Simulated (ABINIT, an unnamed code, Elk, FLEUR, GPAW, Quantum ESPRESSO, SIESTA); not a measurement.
**FeO (Fm-3m, 2 atoms in the cell) computed with different codes at matched settings**

Self-consistent single point.

```xyz
2
Lattice="0.0000 2.1338 2.1338 2.1338 0.0000 2.1338 2.1338 2.1338 0.0000" Properties=species:S:1:pos:R:3 pbc="T T T"
Fe     0.0000     0.0000     0.0000
O      2.1338     2.1338     2.1338
```
Moments meant for the start (each program seeds them in its own way; μB, in the order of the atoms Fe O): 4.0 0.0.

All programs got the same cell, k-point mesh and kind of occupations, and the same starting moments (in the unnamed code's words: kpoints.mp_grid.grid = 18 18 18; magnetization.spin_polarized = true; scf.occupations.method = fermi_dirac; scf.occupations.width = 0.1 eV); potentials, basis and cutoffs are each program's usual ones.

```tsv
code	model	size of the net moment (μB/atom)	k-points	cutoff
ABINIT	PBE, PAW (JTH v2.0 PBE PAW)	2.00	195	30 Ha
Elk	PBE, all-electron FP-LAPW, Elk's shipped species files, APW+lo basis with extra local orbitals	1.99	195	rgkmax 7.5
SIESTA	GGA PBE, numerical atomic orbitals DZP, PseudoDojo PBE standard norm-conserving potentials (rewritten from UPF to PSML)	2.00	3096	grid 300 Ry
FLEUR	PBE, all-electron FLAPW (FLEUR), scalar-relativistic valence	2.00	195	Kmax 4.4 1/bohr
GPAW	PBE, GPAW PAW datasets PBE (gpaw-data 1.0.1)	2.00	195	900 eV
Quantum ESPRESSO	PBE, GBRV 1.5 ultrasoft (PBE) pseudopotentials	2.00	195	50 Ry
unnamed code	PBE, default PAW files	2.00	195	default
```

The spread over the programs that give each value: size of the net moment within 0.01 μB/atom.

The starting cell comes from a database of computed structures (which also holds hypothetical and non-ambient phases and stackings), without a prior relaxation at this level. Its lattice was rescaled by a random factor within 2.5 % of one. On the unnamed code's run: The order is ferromagnetic, the only one that a cell with a single Fe atom allows besides a non-magnetic state; real FeO is antiferromagnetic at low temperature. In the base run, with a pressure of about 6 GPa the cell is away from its equilibrium volume at this level.

Task: Why do the programs agree so closely on the net moment, and what cannot be compared?

Result: In this ferromagnetic state the majority-spin O 2p and Fe 3d bands are almost full, so the electron count sets a net moment close to 4 μB per cell, whatever the potentials and basis. Other quantities, such as the pressure, are more sensitive to the potentials and to what each basis and cutoff leave unconverged. The valence holds different numbers of electrons (ABINIT 22, SIESTA 22, FLEUR 22, GPAW 14, Quantum ESPRESSO 22, the unnamed code 22). The zero of total energies and Fermi levels follows the potentials and each program's conventions, so they are not compared here. SIESTA uses small atom-centred bases, whose incompleteness enters pressures, forces and empty levels differently from a plane-wave cutoff. Elk and FLEUR treat all electrons, but the usual bases taken here (sphere radii, linearisation, local orbitals, empty states) were not tested for convergence, so the values are no reference for the others. Site moments depend on each program's spheres or projections; the total moment of the cell does not. The programs reduce the same mesh by symmetry to different extents, which changes the work and not the result.

Keys are those of the unnamed code.
